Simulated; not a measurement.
Step 1 of the relaxation of As on the Sr site + O vacancy in rock-salt SrO, charge 0: positions (Å) and forces (eV/Å). Calculation: PBE, PAW (plane waves to 420 eV). 2×2×2 shifted k-points, spin-polarised from a moment of 1 μB. The relaxation began from host sites, with small random moves.

```
63
Lattice="10.3905 0.0000 0.0000 0.0000 10.3905 0.0000 0.0000 0.0000 10.3905" Properties=species:S:1:pos:R:3:forces:R:3 pbc="T T T"
As    -0.0022     0.0184     0.0571   -0.0808    0.0136    0.9953
Sr    -0.0366     2.5902     2.5506    0.1317    0.3819   -0.1153
Sr     2.5449    -0.0106     2.5709    0.6992    0.1393   -0.2824
Sr     2.6170     2.6350     0.0427   -0.4246   -0.5452   -0.3109
O      0.0154     2.5709     0.0514   -0.2576    0.3618    0.0134
O      2.6128    -0.0541     0.0210    0.4388    0.0725    0.2868
O      2.5877     2.6534     2.6173    0.0553   -0.3453   -0.0662
Sr     0.0012     0.0525     5.2242    0.0146   -0.2528    1.1047
Sr     0.0025     2.6012     7.8007    0.0302   -0.4900    0.4107
Sr     2.6013     0.0082     7.7921   -0.4993   -0.1238    0.4703
Sr     2.5945     2.5921     5.2017    0.0100    0.1225   -0.0155
O      0.0371     0.0059     7.7461   -0.1994    0.0000   -1.6460
O      0.0057     2.6019     5.1897   -0.0471   -0.0925   -0.0989
O      2.6006    -0.0070     5.1904   -0.1137    0.0599   -0.2734
O      2.5957     2.6057     7.7962    0.0950    0.0781   -0.0066
Sr     0.0045     5.1995     0.0065   -0.0846    0.0402   -0.1886
Sr     0.0478     7.7584     2.5865   -0.3484   -0.2290   -0.2868
Sr     2.5915     5.1888     2.5960    0.1423   -0.0574    0.1588
Sr     2.5863     7.8041     0.0578   -0.1583    0.1705   -0.6114
O     -0.0007     5.1935     2.6064   -0.0197    0.1270   -0.0938
O     -0.0095     7.7381    -0.0227    0.2122   -0.3903    0.2445
O      2.5915     5.1901     0.0042    0.0286   -0.0503    0.0742
O      2.6464     7.7594     2.5875   -0.3718    0.2651    0.1239
Sr     0.0061     5.2003     5.1909    0.0001   -0.0834    0.1315
Sr    -0.0029     7.7871     7.7991    0.0456    0.5067    0.3656
Sr     2.5895     5.1931     7.7961    0.0191    0.1284   -0.0159
Sr     2.5974     7.8002     5.1901    0.0533   -0.0523    0.2574
O      0.0078     5.1908     7.7924   -0.0518   -0.0599   -0.0058
O     -0.0005     7.7993     5.1890    0.0183    0.0899   -0.3377
O      2.5982     5.2034     5.1915   -0.0285   -0.0249   -0.0130
O      2.5969     7.7968     7.7848    0.0833   -0.1086   -0.0446
Sr     5.1987     0.0020    -0.0081   -0.0821   -0.0475   -0.0795
Sr     5.1928     2.5999     2.5893    0.0059   -0.0206    0.1597
Sr     7.7679    -0.0539     2.6057   -0.1763    0.2849   -0.4419
Sr     7.7472     2.6342    -0.0133    0.4677   -0.5426   -0.0352
O      5.1933    -0.0085     2.5953    0.0629    0.0427   -0.0252
O      5.1970     2.5958     0.0086   -0.0421    0.0764    0.0581
O      7.7665     0.0178    -0.0509   -0.5561    0.1454    0.2334
O      7.8378     2.5602     2.6112   -0.1831    0.0078   -0.0092
Sr     5.1910     0.0060     5.1901   -0.0552   -0.0538    0.1066
Sr     5.1886     2.5964     7.7869   -0.0247   -0.0187   -0.0041
Sr     7.7850    -0.0044     7.7920    0.4823   -0.0323    0.3813
Sr     7.7927     2.5893     5.1986   -0.0134    0.0724    0.0639
O      5.1864    -0.0018     7.7932    0.0501    0.0616   -0.0530
O      5.1934     2.5896     5.1989    0.0211    0.0159   -0.0645
O      7.7909     0.0074     5.2000    0.1168   -0.0342   -0.3140
O      7.7848     2.5937     7.7927   -0.0468    0.1227   -0.0327
Sr     5.1900     5.2022     0.0022   -0.0433    0.1067   -0.0723
Sr     5.1955     7.7961     2.6060   -0.0929   -0.1145    0.0595
Sr     7.7969     5.1895     2.6033   -0.0573   -0.0036    0.0506
Sr     7.7515     7.8108     0.0396    0.6304    0.2364   -0.3772
O      5.1932     5.1907     2.6051    0.0899   -0.0407   -0.0768
O      5.1885     7.7969    -0.0044    0.0775   -0.0550    0.1384
O      7.7931     5.1902    -0.0074   -0.0657    0.0193    0.1364
O      7.7886     7.7708     2.6533    0.1432    0.1379   -0.1814
Sr     5.2023     5.1950     5.2009   -0.0997    0.0214   -0.0064
Sr     5.1904     7.7879     7.7871   -0.0754    0.0659    0.0459
Sr     7.7840     5.1957     7.7943    0.0833    0.0934   -0.0074
Sr     7.8000     7.7890     5.1914   -0.0104   -0.0235    0.2392
O      5.1936     5.2040     7.7944    0.0243   -0.0854    0.0278
O      5.1894     7.7987     5.1916    0.0459   -0.0009   -0.0502
O      7.7854     5.1908     5.1929    0.0426   -0.0094   -0.0462
O      7.7937     7.7892     7.8011   -0.1113   -0.0798   -0.0478
```

The cell's energy here lies 1.88 eV above the relaxed end, reached after 11 steps.
